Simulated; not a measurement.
```yaml
crystal:
  lattice:
    - [4.38280, 0.00000, 0.00000]
    - [-2.19140, 3.79562, 0.00000]
    - [0.00000, 0.00000, 45.61644]
  atoms:
    - { symbol: Cd, position: [0.33333, 0.66667, 0.00241] }
    - { symbol: Se, position: [0.33333, 0.66667, 0.06075] }
    - { symbol: Cd, position: [0.66667, 0.33333, 0.08057] }
    - { symbol: Se, position: [0.66667, 0.33333, 0.13927] }
    - { symbol: Cd, position: [0.33333, 0.66667, 0.15900] }
    - { symbol: Se, position: [0.33333, 0.66667, 0.21778] }
    - { symbol: Cd, position: [0.66667, 0.33333, 0.23742] }
    - { symbol: Se, position: [0.66667, 0.33333, 0.29627] }
    - { symbol: Cd, position: [0.33333, 0.66667, 0.31583] }
    - { symbol: Se, position: [0.33333, 0.66667, 0.37474] }
    - { symbol: Cd, position: [0.66667, 0.33333, 0.39423] }
    - { symbol: Se, position: [0.66667, 0.33333, 0.45323] }
    - { symbol: Cd, position: [0.33333, 0.66667, 0.47279] }
    - { symbol: Te, position: [0.33333, 0.66667, 0.53564] }
    - { symbol: Cd, position: [0.66667, 0.33333, 0.56156] }
    - { symbol: Te, position: [0.66667, 0.33333, 0.62383] }
    - { symbol: Cd, position: [0.33333, 0.66667, 0.64986] }
    - { symbol: Te, position: [0.33333, 0.66667, 0.71199] }
    - { symbol: Cd, position: [0.66667, 0.33333, 0.73809] }
    - { symbol: Te, position: [0.66667, 0.33333, 0.80014] }
    - { symbol: Cd, position: [0.33333, 0.66667, 0.82625] }
    - { symbol: Te, position: [0.33333, 0.66667, 0.88827] }
    - { symbol: Cd, position: [0.66667, 0.33333, 0.91437] }
    - { symbol: Te, position: [0.66667, 0.33333, 0.97637] }
```

The numbers are results of PBE (plane waves to 420 eV, PAW), not measurements. Spin–orbit coupling is left out; with elements this heavy it can move edges by tenths of an eV. Its k-point mesh 6×6×1, Fermi–Dirac width 0.01 eV.

**Question.** This cell holds two materials in layers. Name them, and give its gap.

**Answer.** A (0001) superlattice of 6 layers of CdSe and 6 of CdTe (both in the wurtzite type), in-plane lattice that of CdSe; the cell holds Cd12Se6Te6 (CdTe held in this type, which need not be the stable form).
- strain of bulk CdTe held on this lattice, in plane and along the normal: -6.24 %, then +4.82 %
- PBE gap of the superlattice: none. At Γ an electron state mostly in CdSe lies level with the valence top in CdTe, so charge can pass between the layers. PBE puts gaps too low, so the real superlattice may well have one.
